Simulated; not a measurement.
An input for polar orthorhombic HfO2 with Mg and one O vacancy, 48 sites:

Input:
```yaml
crystal:
  lattice:
    - [10.583428061, -0.046529615, 0.031437533]
    - [-0.04455386, 10.130861333, -0.014883046]
    - [0.015146733, -0.007488701, 5.125213624]
  atoms:
    - { symbol: Mg, position: [0.284559651, 0.349868615, 0.300117682] }
    - { symbol: Hf, position: [0.269645373, 0.872597829, 0.259007637] }
    - { symbol: Hf, position: [0.768713325, 0.365377963, 0.255700603] }
    - { symbol: Hf, position: [0.760015434, 0.874245786, 0.270022724] }
    - { symbol: Hf, position: [0.474027628, 0.37005011, 0.781143294] }
    - { symbol: Hf, position: [0.484584159, 0.868548456, 0.762507694] }
    - { symbol: Hf, position: [0.992305958, 0.36394, 0.743480245] }
    - { symbol: Hf, position: [0.983578912, 0.873574904, 0.773604164] }
    - { symbol: Hf, position: [0.236316078, 0.138805183, 0.758880001] }
    - { symbol: Hf, position: [0.237673663, 0.643552425, 0.723437428] }
    - { symbol: Hf, position: [0.732955263, 0.137286343, 0.757206668] }
    - { symbol: Hf, position: [0.730526847, 0.632839581, 0.763646218] }
    - { symbol: Hf, position: [0.021192006, 0.137417038, 0.25596654] }
    - { symbol: Hf, position: [-0.005595624, 0.639172633, 0.27990166] }
    - { symbol: Hf, position: [0.515409658, 0.138336393, 0.260604127] }
    - { symbol: Hf, position: [0.515777784, 0.626891008, 0.263376971] }
    - { symbol: O, position: [0.419272167, 0.471067409, 0.125731791] }
    - { symbol: O, position: [0.435404344, 0.965037097, 0.11776333] }
    - { symbol: O, position: [0.945492325, 0.471394381, 0.093362885] }
    - { symbol: O, position: [0.932982559, 0.96549027, 0.122723332] }
    - { symbol: O, position: [0.314909472, 0.46987154, 0.644445276] }
    - { symbol: O, position: [0.3190901, 0.965876411, 0.611992818] }
    - { symbol: O, position: [0.825405376, 0.475720709, 0.593529365] }
    - { symbol: O, position: [0.820063992, 0.970151503, 0.622623306] }
    - { symbol: O, position: [0.069362662, 0.031854762, 0.609157426] }
    - { symbol: O, position: [0.077213851, 0.530750714, 0.580742295] }
    - { symbol: O, position: [0.571004092, 0.030979682, 0.612351474] }
    - { symbol: O, position: [0.568030715, 0.531639387, 0.617757916] }
    - { symbol: O, position: [0.177427816, 0.022846495, 0.095830967] }
    - { symbol: O, position: [0.682282208, 0.036255052, 0.112275819] }
    - { symbol: O, position: [0.681841772, 0.530118094, 0.113322056] }
    - { symbol: O, position: [0.138343952, 0.264647914, 0.497999476] }
    - { symbol: O, position: [0.131691391, 0.773447715, 0.493331388] }
    - { symbol: O, position: [0.640507922, 0.268361292, 0.503409665] }
    - { symbol: O, position: [0.634308892, 0.768200735, 0.515862977] }
    - { symbol: O, position: [0.113207905, 0.264685063, -0.007090052] }
    - { symbol: O, position: [0.106823489, 0.730115164, -0.001364966] }
    - { symbol: O, position: [0.615695251, 0.271784797, 0.008062913] }
    - { symbol: O, position: [0.607723028, 0.765679775, 0.014237868] }
    - { symbol: O, position: [0.368765274, 0.222559729, 0.021546355] }
    - { symbol: O, position: [0.354821501, 0.731850273, 0.004367618] }
    - { symbol: O, position: [0.865834246, 0.234953556, 0.001865473] }
    - { symbol: O, position: [0.853146621, 0.735452921, 0.028787884] }
    - { symbol: O, position: [0.391299012, 0.229531677, 0.52886767] }
    - { symbol: O, position: [0.384893994, 0.731576025, 0.502459185] }
    - { symbol: O, position: [0.887764478, 0.233645034, 0.501360859] }
    - { symbol: O, position: [0.881004085, 0.738151918, 0.532252942] }
basis:
  ecutwfc: 500
  ecutrho_ratio: 4
  xc_grid: 4
kpoints:
  mp_grid: { grid: [2, 2, 4] }
hamiltonian:
  xc: r2scan
  dispersion: none
  pseudopotentials: { kind: paw }
scf:
  n_extra_bands: 36
  occupations: { method: fermi_dirac, width: 0.01 }
  convergence: { dr2_threshold: 0.000000001 }
output:
  eigenstates: { kpoints: [[0, 0, 0]], e_range: [-4, 6], localisation: true }
  eigenvalues: true
```

Method: r2SCAN (plane waves to 500 eV, PAW). Scalar-relativistic, without spin–orbit coupling. Its k-point mesh 2×2×4, Fermi–Dirac width 0.01 eV.

**Question.** What does the end of the output print (band table and long remarks left out, numbers rounded to eight decimals)?

**Answer.** 
```
SCF converged after 13 iterations
Free energy (F): -255641.615400 eV
Harris-Foulkes:  -255641.615400 eV  (|F-HF|=1.75e-10)
Internal energy: -255641.615400 eV  (E = F + TS)
E sigma→0 (E₀):  -255641.615400 eV
Fermi energy:    15.362509 eV
--- Per-component energies (eV) ---
  E_band       = -937.199287
  E_kinetic    = 11847.015096
  E_local      = -95526.635212  (includes V_loc(G=0)·N_el)
  E_nonlocal   = -17146.039325
  E_hartree    = 43503.056194
  E_xc         = -6557.746059
  E_vxc        = -7715.822217  (∫ρ·V_xc dr)
  E_paw        = -109525.443205  (= ΣΔE_a)
  E_vpaw       = 20172.356151  (= ΣTr[D̂ρ^β])
  E_aug_tail   = 0.031541  (compensation charges beyond the density's cutoff)
  E_vtau       = 425.783552  (kinetic-family band-sum trace: ∫τ·v_τ [+ j·A + Jᵃ·Aᵃ] dr)
  E_ewald      = -82239.660881
  E_core_change = 3.806451  (= ΣΔE_core)
  E_smearing   = 0.000000  (= −TS)
  E_closure    = 0.000000  (closes the sum)
  Σ components = -255641.615400   (vs F -255641.615400, Δ=0.00e0)
```

Cost: around 7 core-minutes (rough).
